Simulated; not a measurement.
One thermal frame of NiSi2 (fluorite type), cell Si64Ni32, started from the crystal [in the run: it stayed crystalline; mean temperature 624 K (target 640 K); density 4.59 g/cm³, volume +5 % from the start crystal's], 640 K, computed (plane waves, PAW) at several levels on the same positions and k-sampling (one point, (1/4, 1/4, 1/4)); no spin polarisation or spin-orbit coupling.

The frame comes from MD with PBE. The base level is PBE (cutoff 420 eV), whose static pressure on this k-sampling is -0.6 GPa. On the run's last frame a denser k-mesh moved the forces by 0.038 eV/Å rms, the static pressure by -0.28 GPa and the free energy by -6 meV/atom, which is about how far such values are converged. That check is the base level's. Differences between levels on one k-sampling err less than the absolute values. Cutoffs of the other levels: 500 eV for r2SCAN, the files' default (420 eV for most) otherwise. Volume per atom 13.84 Å³.

| level | static pressure less the base's (GPa) | rms force change from the base (eV/Å) | cost |
|---|---|---|---|
| PBE | 0 | 0 | (base) |
| r2SCAN | … | … | (not compared) |

Problem. Fill in the missing entries.

Solution. 
- r2SCAN, static pressure less the base's (GPa): -5.0
- r2SCAN, rms force change from the base (eV/Å): 0.04

The program is a first-principles code.
